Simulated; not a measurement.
A structure of CaF2-ML on CaF2-ML on CaF2-ML (facing F atop F, which symmetry holds and which is mostly a maximum against sliding; CaF2-ML a predicted or substrate-bound sheet, here free) off equilibrium:

```xyz
9
Lattice="3.5918 0.0000 0.0000 -1.7959 3.1106 0.0000 0.0000 0.0000 29.9000" Properties=species:S:1:pos:R:3 pbc="T T T"
F      1.7959     1.0369     9.0000
Ca     0.0000     0.0000     9.9500
F      0.0000     2.0737    10.9000
F      0.0000     2.0737    14.0000
Ca     0.0000     0.0000    14.9500
F      1.7959     1.0369    15.9000
F      1.7959     1.0369    19.0000
Ca     0.0000     0.0000    19.9500
F      0.0000     2.0737    20.9000
```

These are PBE+D3(BJ) (plane waves to 420 eV, PAW) values and carry that method's errors. No spin–orbit coupling. Its k-point mesh 9×9×1, Fermi–Dirac width 0.01 eV. A dipole correction is on.

Problem. What forces act on the atoms (eV/Å, in the order given)?

Solution. 
```tsv
atom	Fx	Fy	Fz
F1	0.000	0.000	-0.075
Ca2	0.000	0.000	0.018
F3	0.000	0.000	0.037
F4	0.000	0.000	-0.033
Ca5	0.000	0.000	0.000
F6	0.000	0.000	0.033
F7	0.000	0.000	-0.037
Ca8	0.000	0.000	-0.018
F9	0.000	0.000	0.075
```
